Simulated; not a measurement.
# SnSe under a change: 1 layer

The reference is SnSe in the GeS type structure (space group Pnma, No. 62; a = 11.536 Å, b = 4.121 Å, c = 4.578 Å; layered, stacked along the Cartesian x axis).

It is then changed as follows: a free-standing slab of 1 layer (4 atoms, 4 a layer) is cut normal to the stacking axis, with 15 Å of vacuum and the in-plane cell relaxed.

Level of theory: r2SCAN+rVV10/PAW, no SOC. Γ-centred 8×7×1 mesh, Fermi–Dirac width 0.05 eV, for the changed cell.

The layer's space group (with vacuum) comes out as Pmn2_1 (No. 31) and the shortest interatomic distance shrinks by 0.065 Å (2.757 Å → 2.692 Å). The band gap rises by 0.53 eV, from 0.89 eV to 1.42 eV and the gap character amounts to indirect, Γ–Z (75 % along) → Γ–X (78 % along). The excess energy per area of both faces (slab less bulk energy over the cell's area: twice a surface energy) comes out as 0.52 J/m² and the thickness between the outermost nuclei amounts to 2.92 Å. The in-plane lattice parameter along the bulk's b axis increases by 0.047 Å to 4.168 Å.

Cost of the whole job for the changed cell (relaxation, final SCF and bands): very roughly 14 core-minutes.

Slab and bulk use the same 8×7 k-mesh in the plane of the layers; the bulk has 3 points along the stacking axis. Whether these cells are dynamically stable was not tested. k-point labels follow each cell's own Brillouin zone.
